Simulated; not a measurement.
# Ag on the 1x1 (10-10) surface of wurtzite AlN (cut with top plane Al + N), one in a 2x1 cell, started at the site 'hollow Al-Al-N-N'

Host crystal: wurtzite AlN, with a band gap (PBE, scalar-relativistic without spin-orbit coupling).

Calculation: PBE (plane waves to 420 eV, PAW).

Slab: 33 atoms, 8.9 Å thick at the start under the adsorbate (thin: gaps and levels are the slab's own); k 3x4x1, smearing 0.01 eV, dipole-corrected; 16 atoms held, the rest relaxed; no symmetry held; spin-polarised; orders that need a larger cell were not tried, no spin-orbit, no U, no dispersion correction. At the end its four nearest host atoms are two N and, slightly farther away, two Al. In PBE this state lies 0.33 eV over the lowest of the starts that converged ('hollow Al').

* **adsorption energy against an atom of fcc Ag**: 34.1 kcal/mol
* **change of the step from the bottom to the top vacuum level, against the clean slab**: -0.094 eV
* **energy released by relaxation**: 0.20 eV
* **height of the binding atom over the mean of the host atoms within 0.3 Å of the top one**: 1.947 Å
* **magnetic moment of the cell**: 1.00 μB
* **nearest host atoms of the binding atom**: N at 2.55 Å, N at 2.57 Å, Al at 2.71 Å
* **largest move of a host atom**: 0.13 Å
* **cost**: about 10 core-minutes (a rough figure)

A negative adsorption energy means that the adsorbate is more stable on the surface than in its reference.
